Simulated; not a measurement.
A (0001) superlattice of 6 layers of ZnS and 14 of CdS (both in the wurtzite type), in-plane lattice that of ZnS; the cell holds Zn6S20Cd14 (ZnS held in this type, which need not be the stable form). The layers are 18.9 Å (ZnS) and 51.3 Å (CdS) thick, and the averaged potential energy of an electron has a slope of +6.5 MV/cm × e in ZnS.

Computed with PBE (plane waves to 420 eV, PAW). Scalar-relativistic, without spin–orbit coupling. Its k-point mesh 9×9×1, Fermi–Dirac width 0.01 eV.

Problem. What slope does periodicity ask of CdS, and what drop builds up across ZnS?

Solution. The potential must return over a period, so the slope in CdS is −(+6.5) × 18.9 / 51.3 = -2.4 MV/cm × e if the steps at the two interfaces cancel; the supercell shows -2.3. The drop across ZnS is 1.23 eV.
